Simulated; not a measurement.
**Cl on the 1x1 (0001) surface of Ti3Al (cut with top plane Al + 3 Ti), one in a 1x1 cell, started at the site 'bridge Ti-Ti (span 3.0 Å)'**

Host crystal: Ti3Al, a metal or without a clear band gap (PBE).

All values below come from r2SCAN, at the PBE geometry (plane waves to 500 eV, PAW).

Set-up: 17 atoms, 7.1 Å thick at the start under the adsorbate (thin: gaps and levels are the slab's own); mesh 6x6x1; 0.1 eV smearing; dipole correction on; single point; on the structure that PBE left under its start's symmetry; no spin, no spin-orbit, no U, no dispersion correction. At the end it is bonded to 3 Ti. In PBE it is, or lies within 0.03 eV of, the lowest of the starts that converged; the order may differ at this level.

```yaml
adsorption energy against ½ Cl2(g) at the same level: -4.00 eV
work_function_of_the_top_face: 4.36 eV
change_of_the_work_function: 0.000 eV
change_of_the_step_from_the_bottom_to_the_top_vacuum_level_against_the_clean_slab: 0.003 eV
height of the binding atom over the mean of the host atoms within 0.3 Å of the top one: 1.822 Å
nearest_host_atoms_of_the_binding_atom: Ti at 2.52 Å, Ti at 2.52 Å, Ti at 2.53 Å
caution: the clean host was not checked against rearrangement in a larger or rattled cell
note: in the relaxation the adsorbate left its starting site by 0.8 Å
cost: about 2.5 core-minutes (a rough figure)
```

A negative adsorption energy means that the adsorbate is more stable on the surface than in its reference.
